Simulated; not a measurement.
**CdTe: Cd → Pd**

The reference is CdTe in the zinc blende structure (space group F-43m, No. 216; a = 6.619 Å).

Perturbation: every Cd is replaced by Pd; the structure is relaxed again.

Method: PBE (PAW; 420 eV plane waves; without spin-orbit coupling), earlier PAW set. Γ-centred 13×13×13 mesh, Fermi–Dirac width 0.05 eV, for the changed cell.

The volume per atom drops by 8.60 Å³, from 36.24 Å³ to 27.64 Å³ and the space group stays F-43m (No. 216). The shortest interatomic distance drops by 0.248 Å to 2.618 Å and the band gap changes from 0.58 eV to zero.

Final structure:

```
CELL_PARAMETERS angstrom
      0.00000     3.02350     3.02350
      3.02350     0.00000     3.02350
      3.02350     3.02350     0.00000
ATOMIC_POSITIONS crystal
  Te 0.75000 0.75000 0.75000
  Pd 0.00000 0.00000 0.00000
```

Cost of the whole job for the changed cell (relaxation, final SCF and bands): very roughly 80 core-seconds.

With Te present, leaving out spin-orbit coupling can change the band edges. No phonon test of stability was made. As relaxed here, PdTe is a hypothetical phase, not in the database extracts checked. The final runs are not spin-polarised. PdTe has a high density of states at the Fermi level and may be magnetic at this level.
